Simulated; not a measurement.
The reference is GaAs in the zinc blende structure (space group F-43m, No. 216; a = 5.6594 Å).

It is then changed as follows: every Ga is replaced by Al; the structure is relaxed again.

Levels (PAW, earlier PAW set): PBEsol (420 eV, without spin-orbit coupling); PBEsol+SOC (420 eV, with spin-orbit coupling).

The geometry is relaxed with PBEsol.

| Quantity | Result |
|---|---|
| PBEsol lowest conduction level above the VBM at special points | X 1.34 eV; Γ 1.91 eV; L 2.06 eV; U 2.16 eV |
| PBEsol width of the top valence band | 2.82 eV |
| PBEsol smallest direct gap | 1.91 eV |

Predict the lowest conduction level above the VBM at special points, width of the top valence band and smallest direct gap from PBEsol+SOC.

The lowest conduction level above the VBM at special points becomes X 1.25 eV; Γ 1.81 eV; L 1.96 eV; U 2.05 eV (PBEsol: X 1.34 eV; Γ 1.91 eV; L 2.06 eV; U 2.16 eV); the width of the top valence band increases by 0.09 eV (2.82 eV → 2.91 eV); the smallest direct gap drops by 0.10 eV to 1.81 eV. The threefold valence maximum splits by Δso ≈ 0.30 eV.

Single points use the geometry relaxed with PBEsol. The spin-orbit shifts are approximate. No phonon test of stability was made.
